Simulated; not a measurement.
```
CELL_PARAMETERS angstrom
      4.18609     0.00000     0.00000
      0.00000     4.18609     0.00000
      0.00000     0.00000    32.19673
ATOMIC_POSITIONS crystal
  Ga 0.00000 0.00000 0.00079
  P  0.50000 0.00000 0.04088
  Ga 0.50000 0.50000 0.08090
  P  0.00000 0.50000 0.12081
  Ga 0.00000 0.00000 0.16073
  P  0.50000 0.00000 0.20067
  Ga 0.50000 0.50000 0.24060
  P  0.00000 0.50000 0.28053
  Ga 0.00000 0.00000 0.32047
  P  0.50000 0.00000 0.36039
  Ga 0.50000 0.50000 0.40030
  P  0.00000 0.50000 0.44032
  Ga 0.00000 0.00000 0.48041
  As 0.50000 0.00000 0.52367
  Ga 0.50000 0.50000 0.56696
  As 0.00000 0.50000 0.61038
  Ga 0.00000 0.00000 0.65379
  As 0.50000 0.00000 0.69719
  Ga 0.50000 0.50000 0.74060
  As 0.00000 0.50000 0.78401
  Ga 0.00000 0.00000 0.82741
  As 0.50000 0.00000 0.87082
  Ga 0.50000 0.50000 0.91424
  As 0.00000 0.50000 0.95753
```

These are PBE (plane waves to 420 eV, PAW) values and carry that method's errors. Scalar-relativistic, without spin–orbit coupling; PBE gaps are too small against experiment. Its k-point mesh 8×8×1, Fermi–Dirac width 0.01 eV.

Question: This cell holds two materials in layers. Name them, and give its gap.

Answer: A (001) superlattice of 6 double layers of GaP and 6 of GaAs (both in the zinc blende type), in-plane lattice that of GaAs strained by +3 %; the cell holds Ga12P6As6.
* **strain of bulk GaP held on this lattice, in plane and along the normal**: +7.52 %, then -6.62 %
* **strain of bulk GaAs held on this lattice, in plane and along the normal**: +3.03 %, then -2.58 %
* **PBE gap of the superlattice over the mesh and listed points off it**: 0.08 eV
